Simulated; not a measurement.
Start from ZnSiP2 in the chalcopyrite structure (space group I-42d, No. 122; a = 5.3531 Å, c = 10.4452 Å). Axes: x, y, z lie along a, b, c of the conventional cell.

Calculations: PBEsol, no spin-orbit coupling.

Modification: the cell is stretched by 2.25 % along z with no lateral relaxation, atoms relaxed at fixed cell.

Question: Predict the stress tensor and what it implies for the stiffness.

Answer: Stress of the strained cell less that of the base (GPa, compression positive):
```
  -1.42    0.00    0.00
   0.00   -1.42    0.00
   0.00    0.00   -3.13
```

Then −Δσ_ii/ε with ε = 0.0225 gives secant stiffness values (nonlinear terms included at this strain): C33 ≈ 139 GPa, C13 ≈ 63 GPa and C23 ≈ 63 GPa.

As a check, the harmonic strain energy −½ V₀ Δσ:ε is 4.1 meV/atom; the computed energy rise is 4.1 meV/atom.

No phonon test of stability was made.
